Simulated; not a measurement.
## A computed series for BeTe: response to strain

Start from BeTe in the zinc blende structure (space group F-43m, No. 216; a = 5.6635 Å). Axes: x, y, z lie along the cube axes.

Strains are applied to the cell and any free atomic positions relax.

Computed with an electronic-structure code, PBE, PAW, cutoff 420 eV, without spin-orbit coupling.

Notes on the quantities. energy relative to the base: free energy F.

```json
[
 {"uniaxial strain ε_zz (%)": "0", "energy relative to the base (meV/atom)": "0.0"},
 {"uniaxial strain ε_zz (%)": "0.5", "energy relative to the base (meV/atom)": "?"},
 {"uniaxial strain ε_zz (%)": "1", "energy relative to the base (meV/atom)": "0.7"},
 {"uniaxial strain ε_zz (%)": "1.5", "energy relative to the base (meV/atom)": "1.5"},
 {"uniaxial strain ε_zz (%)": "2", "energy relative to the base (meV/atom)": "2.7"},
 {"uniaxial strain ε_zz (%)": "2.5", "energy relative to the base (meV/atom)": "4.2"},
 {"uniaxial strain ε_zz (%)": "3", "energy relative to the base (meV/atom)": "6.0"}
]
```

### Question
Fit ΔE = Aε² + Bε³ (ε in %) to the rows shown and predict the withheld row.

### Answer
Least squares on the printed values gives A = 0.688 and B = -0.0069 meV/atom (largest residual 0.0 meV/atom); this predicts 0.2 meV/atom, and the run gives 0.2 meV/atom, in agreement.

Stability against distortions was not tested.
